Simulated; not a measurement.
The starting structures come from a database of crystals and need not be the phases stable at ambient conditions.

Here is the system:

```
In2S3
1.0
    6.60309     0.00000     0.00000
   -3.30154     5.71844     0.00000
    3.30155     1.90615     5.90974
In S
4 6
Direct
  0.29054   0.14527   0.56419
  0.70946   0.85473   0.43581
  0.70946   0.35473   0.93581
  0.29054   0.64527   0.06419
  0.20085   0.25000   0.25000
  0.79914   0.75000   0.75000
  0.50000   0.95086   0.25000
  0.50000   0.04915   0.75000
  0.79914   0.54914   0.25000
  0.20086   0.45086   0.75000
```

Space group of this cell: R-3c, corundum. The cell is taken as given; by PBEsol its mean pressure is -1.2 GPa.

Transport runs along the normal of the first two printed cell vectors, the (001) plane of the conventional cell.

No gap correction and no spin-orbit coupling; mid-gap values are interpolated between computed energies.

### Question
Compute, with PBEsol run with an electronic-structure code, the band gap and the smallest decay constant κ at mid-gap.

### Answer
Gap 0.34 eV on a 6×6×6 mesh; κ = 0.048 1/Å, at the zone centre.
